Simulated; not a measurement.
## By hand: formation energy of the neutral O_i in P (black phosphorus, Cmce)

This concerns the formation energy of the neutral O_i in P (black phosphorus, Cmce). Reaction: 96 P (black phosphorus) + 1/2 O2 (gas) → cell A.

A: a supercell of 96 sites of P (black phosphorus, Cmce) with O off the lattice sites (2 P at 1.63–1.65 Å); spin state with PBE: run without spin.

Method: PAW, neutral cells at 0 K with nuclei at rest, on structures from PBE+D3(BJ). The program runs with its default PAW set. Other levels take these structures. The lattices are those relaxed with PBE+D3(BJ), so at other levels the solids can be strained. Larger cells are relaxed on a coarser mesh till forces fall under 0.03 eV/Å, which some starts already meet. A dispersion term (D3(BJ), or D4 for r2SCAN) was computed beside these levels and is taken off wherever the name lacks it. Mesh and cell size may move defect energies by 0.1 eV or more.

Total energies of the cells in eV, at zero smearing width. They compare only within one column; the weights balance every element.

```json
[
 {"cell": "A: P:O_i", "atoms": "97", "weight": "+1", "PBE": "-73107.25919"},
 {"cell": "P (black phosphorus)", "atoms": "96", "weight": "−1", "PBE": "-72541.48869"},
 {"cell": "O2 (gas)", "atoms": "2", "weight": "−1/2", "PBE": "-1129.93688"}
]
```

PBE: (-73107.25919) − (-72541.48869) − 1/2 × (-1129.93688) = -0.802 eV.
